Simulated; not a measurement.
Relaxation of the outer planes of the (111) surface of fcc Ni, ferromagnetic in its 1x1 cell, outermost plane spacing 2.03 Å in the ideal cut.

Calculation: PBE (plane waves to 420 eV, PAW).

Model: 4-atom slab, 6.1 Å thick at the start (thin: gaps and levels are the slab's own), 17x17x1 mesh, Fermi-Dirac 0.1 eV, dipole correction, all atoms relaxed; held to the start's symmetry, so lower structures may exist; spin-polarised, no spin-orbit, no U.

```csv
plane,atoms,bulk spacing to the next (Å),relaxed spacing (Å),change (%),rumpling (Å)
1,Ni,2.032,…,…,0.00
```

What belongs in the gaps?


- 1, relaxed spacing (Å): 2.006
- 1, change (%): -1.3
